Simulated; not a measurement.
Start from Mg2Si (space group Fm-3m, No. 225; a = 6.340 Å).

The values are results of r2SCAN, PAW, 500 eV (without spin-orbit coupling), earlier PAW set, not measurements.

Base values:

| Quantity | Value |
|---|---|
| Valley order | X along ⟨100⟩ 0.45 eV; L along ⟨111⟩ 1.76 eV |

Modification: 0.446 holes added to each cell, a density of 7.0×10^21 cm⁻³, with a uniform compensating background at fixed cell and a 300 K Fermi–Dirac width.

Question: Estimate the effect on the Fermi level from band edge and valley order.

Answer: The Fermi level relative to the doped band's edge (positive inside the band; to 0.05 eV) amounts to +0.65 eV; the valley order (the lowest conduction-band minima on the path, energy above the VBM, named in the base's zone) changes from X along ⟨100⟩ 0.45 eV; L along ⟨111⟩ 1.76 eV to X along ⟨100⟩ 0.70 eV; L along ⟨111⟩ 1.89 eV.

Charged cell with a jellium background: band edges are those of the host's band count, energies are not comparable with the neutral cell, and many-body gap narrowing is missing. The levels and masses belong to the bands next to the band gap. No phonon test of stability was made.
